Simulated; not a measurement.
Input and output of a self-consistent single point for Ga (Cmce, 4 atoms in the cell) (unnamed code).

Method: PBE with spin-orbit coupling, PAW files (plane waves; the unnamed code).

```xyz
4
Lattice="2.1925 -3.7587 0.0000 2.1925 3.7587 0.0000 0.0000 0.0000 4.5072" Properties=species:S:1:pos:R:3 pbc="T T T"
Ga     2.1925    -1.1705     1.8723
Ga     2.1925     1.1705     2.6349
Ga     2.1925    -2.5883     4.1259
Ga     2.1925     2.5883     0.3813
```

Reference input (self-consistent single point, DFT, PBE, plane waves, PAW files): kpoints.mp_grid.grid = 7 7 6; hamiltonian.xc = pbe; hamiltonian.pseudopotentials = {kind: paw} (the program's default PAW files); scf.occupations.method = gaussian; scf.occupations.width = 0.272 eV. This run's input differs from it in these lines:

Unnamed-code input:
```diff
@@ -14,3 +14,6 @@
   xc: pbe
-  pseudopotentials: { paw: { folder: ./paw }, kind: paw }
+  pseudopotentials: { paw: { folder: ./paw }, kind: paw_fr }
+magnetization:
+  noncollinear: true
+  spin_orbit: true
 scf:
```

Log, with long lists cut:

```
SCF iter   1: F=—  HF=-15132.328384 eV  |F-HF|=—  |Δ(HF+E_count)|=         —  Δρ=3.10e-2  dr2=4.20e-1  dr2_m=0.00e0 (ungated)  ethr=3.10e-3  |M|=0.00e0 ∫|m|=0.00e0 μB  |m|>n=0.0e0 m-floor=0.0e0 τ_xc=0.0e0  β_m=0.30  ⟨swp⟩=5.8  Hψ=8574  notcnv=0
all-band conjugate gradients solve this SCF's bands
preconditioner: auto → Kerker (q_TF=auto, 2.571 Å⁻¹)
spin=Noncollinear: Kerker preconditioning applied to the charge; magnetization (m_x, m_y, m_z) channels mix plain (no charge-response kernel on spin).
   [... lines left out ...]
SCF iter   8: F=—  HF=-15132.319846 eV  |F-HF|=—  |Δ(HF+E_count)|=   1.36e-6  Δρ=3.29e-5  dr2=4.43e-7  dr2_m=0.00e0 (ungated)  ethr=2.34e-9  |M|=0.00e0 ∫|m|=0.00e0 μB  |m|>n=0.0e0 m-floor=0.0e0 τ_xc=0.0e0  β_m=0.99  ⟨swp⟩=2.0  Hψ=3611  notcnv=0  defer=4
SCF iter   9: F=-15132.319846 eV  HF=-15132.319846 eV  |F-HF|=5.84e-9  |Δ(HF+E_count)|=   1.17e-7  Δρ=4.30e-6  dr2=1.11e-8  dr2_m=0.00e0 (ungated)  ethr=1.92e-10  |M|=0.00e0 ∫|m|=0.00e0 μB  |m|>n=0.0e0 m-floor=0.0e0 τ_xc=0.0e0  ⟨swp⟩=7.7  Hψ=9835  notcnv=0
SCF 1 converged in 9 iterations: F = -15132.319846 eV  dr2 = 1.11e-8
Magnetization: |M| = 0.0000 μB,  M = (+0.0000, +0.0000, +0.0000) μB
Absolute magnetization: 0.0000 μB (∫|m|)
  site 0: m = (+0.0000, +0.0000, +0.0000) μB, |m| = 0.0000 μB  (R = 1.02 Å)
  site 1: m = (+0.0000, +0.0000, +0.0000) μB, |m| = 0.0000 μB  (R = 1.02 Å)
  site 2: m = (+0.0000, +0.0000, +0.0000) μB, |m| = 0.0000 μB  (R = 1.02 Å)
  site 3: m = (+0.0000, +0.0000, +0.0000) μB, |m| = 0.0000 μB  (R = 1.02 Å)
Free energy (F): -15132.319846 eV
Internal energy: -15132.294543 eV  (E = F + TS)
E sigma→0 (E₀):  -15132.307195 eV
Entropy (-TS):   -0.025303 eV (-6.326 meV/atom)
Fermi energy:    9.824107 eV
--- Forces (eV/Å), atoms counted from 1 ---
  atom   1  Ga     0.00000000     0.03825998     0.01260076
  atom   2  Ga    -0.00000000    -0.03825998    -0.01260076
   [... lines left out ...]
  atom   4  Ga     0.00000000     0.03825998    -0.01260076
--- Stress (GPa, compression-positive) ---
        5.571542       0.000000      -0.000000
        0.000000       5.680076       0.000000
       -0.000000       0.000000       4.969771
  P = ⅓ Tr σ = 5.4071 GPa (54.071 kbar)
  The stress holds the Pulay correction. Without it, at fixed plane waves, as pw.x and ABINIT print it: P = 5.3463 GPa
```

The run converged in 9 iterations. Against the reference run the pressure hardly changes (5.44 to 5.41 GPa) and the largest force hardly changes (0.041 to 0.040 eV/Å).

The starting cell comes from a database of computed structures (which also holds hypothetical and non-ambient phases and stackings), without a prior relaxation at this level. Its lattice was rescaled by a random factor within 2.5 % of one. With a pressure of about 5 GPa the cell is away from its equilibrium volume at this level. The unnamed code's pressure includes its estimate of the finite-basis (Pulay) stress.

Cost on one core of a shared machine: roughly 60 s.
